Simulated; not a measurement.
## How the band gap of Sr(OH)2 (Pnma, No. 62; structure not from a measured cell) moves with the method

No measured value is used here.

```tsv
level (code)	value (eV)	cell (Å³/atom)
LDA	___	10.63
PBEsol	4.14	11.24
r²SCAN	4.78	11.63
r²SCAN-D4	4.83	11.50
r²SCAN+rVV10	4.77	11.39
HSE06	___	11.63
```

Task: Fill in the missing entries.

Result: 
- LDA, value (eV): 4.23
- HSE06, value (eV): 5.92

Computed values are for a static lattice. Spin–orbit coupling is included only where a level's name says +SOC; with heavier elements it mostly lowers gaps and can invert bands.  LDA, PBEsol, r²SCAN, r²SCAN-D4, r²SCAN+rVV10, HSE06: the gap is read on the k mesh or supercell of the run alone and can be too large. LDA, PBEsol, r²SCAN, r²SCAN-D4, r²SCAN+rVV10: the relaxation could not lower the start's symmetry, so the cell can be a saddle point above a distorted one. Values are at the level's own relaxed cell; HSE06 at the r²SCAN cell. K meshes differ between the levels. The program's density-functional and Hartree–Fock values are scalar-relativistic unless marked +SOC, with PAW data made under PBE.
